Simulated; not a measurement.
## ZrO2: uniaxial strain ε_yy = +4.63 %

Consider ZrO₂ (space group P4_2/nmc, No. 137; a = 3.621 Å, c = 5.284 Å). Axes: x, y, z lie along a, b, c of the conventional cell.

Perturbation: the cell is stretched by 4.63 % along y with no lateral relaxation, atoms relaxed at fixed cell.

The values are results of PBE, PAW, 420 eV (scalar-relativistic without spin-orbit coupling), earlier PAW set, not measurements. k-mesh 9×9×6 (Γ-centred); smearing 0.05 eV (Fermi–Dirac).

The volume per atom grows by 0.53 Å³ to 12.08 Å³ and the space group becomes Pmmn (No. 59) (base: P4_2/nmc (No. 137)). The shortest interatomic distance shrinks by 0.4 pm (207.7 pm → 207.3 pm) and the energy rises by 23 meV/atom. The pressure (mean of the normal stresses, compression positive) goes from zero to -78.6 kbar and the band gap falls by 0.366 eV to 3.68 eV. The gap character amounts to indirect, k = (0.111, 1/3, 0) in the run's primitive reciprocal basis → Γ and the smallest direct gap decreases by 0.316 eV (4.14 eV → 3.83 eV). The electron mass goes from 2.3 mₑ along c, 0.61 mₑ across (at Γ) to 2.3 mₑ along z, 0.60 mₑ across (at Γ) and the largest internal atomic displacement amounts to 0.038 Å. The stress (xx, yy, zz, yz, xz, xy; compression positive) amounts to (-8.87, -13.19, -1.53, 0.00, 0.00, 0.00) GPa.

Cost of the whole job for the changed cell (relaxation, final SCF and bands): very roughly 100 core-seconds.

Masses are band curvatures over ±0.01 Å⁻¹ around the edge. Whether these cells are dynamically stable was not tested. This is not the structure that ZrO2 has at room temperature and ambient pressure. Labels are those of the standard path for the cell's own space group.
